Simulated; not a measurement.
Tunnelling through a barrier is set by its complex band structure: the current falls as exp(−2κd) with the smallest κ.

Here is the system:

```
RbCl
1.0
    4.67922     0.00000     0.00000
    0.00000     4.67922     0.00000
    2.33961    -2.33961     3.30870
Rb Cl
1 1
Cartesian
  0.00000   0.00000   0.00000
  2.33961   2.33961   0.00000
```

The cell is taken as given.

Transport runs along the normal of the first two printed cell vectors, the (001) plane of the conventional cell.

The gap is the functional's own, uncorrected, and κ follows it; spin-orbit coupling is left out. Mid-gap means the computed energy nearest the middle.

Task: Predict the band gap and the smallest decay constant κ at mid-gap from the program with r2SCAN.

Result: Gap 5.55 eV on a 10×10×10 mesh; κ = 0.381 1/Å, at the zone centre.
